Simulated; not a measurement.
# ZnCu2SnS4, response to strain

Consider ZnCu2SnS4 (space group I-4, No. 82; a = 5.468 Å, c = 10.935 Å). Axes: x, y, z lie along a, b, c of the conventional cell.

Strains are applied to the cell and any free atomic positions relax.

Level of theory: plane-wave PAW DFT at the PBE level (unnamed code 420 eV), without spin-orbit coupling.

Candidates:
(a) isotropic strain +3.15 %
(b) strain tensor (xx, yy, zz, yz, xz, xy) = (+1.82, −0.24, +1.37, +1.05, −1.14, −0.06) %
(c) uniaxial strain ε_yy = +1.28 %

Notes on the quantities. energy relative to the base: free energy F.

Question: Order them by energy relative to the base, highest first.

Answer: (a) isotropic strain +3.15 % (+34 meV/atom), (b) strain tensor (xx, yy, zz, yz, xz, xy) = (+1.82, −0.24, +1.37, +1.05, −1.14, −0.06) % (+6.6 meV/atom), (c) uniaxial strain ε_yy = +1.28 % (+1.0 meV/atom)

No phonon test of stability was made. All final runs are without spin polarisation.
